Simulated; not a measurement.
We consider HgS (model structure, started from the tenorite type, C2/c, No. 15, 4 atoms in the cell), described by PBEsol (PAW).

Run with plane-wave cutoff 500 eV, 10×10×6 k mesh (along the axes of the cell as run), Fermi–Dirac smearing 0.05 eV, scalar-relativistic PAW data made under PBE.

Cell (relaxed at this level):

```
HgS
1.0
    3.50147    -2.09030    -0.64232
    3.50147     2.09030    -0.64232
   -2.65814     0.00000     7.03106
Hg S
2 2
Direct
  0.00000   0.50000   0.00000
  0.50000   0.00000   0.50000
  0.61899   0.38101   0.25000
  0.38101   0.61899   0.75000
```

Question: Give the computed band gap.

Answer: 
* **band gap**: 1.36 eV (on the SCF k mesh)

Note: the relaxation could raise the start's symmetry but not lower it, so the cell can be a saddle point; the cell has widely spaced layers and the level no dispersion term, so their spacing and the moduli can rest on weak binding.

Spin–orbit coupling is not included.

It cost roughly 12 core-minutes of CPU time.

A model structure was made by putting elements into a prototype or built by hand; it is no filed structure, need not be a known phase, and can be a saddle point held by its symmetry.
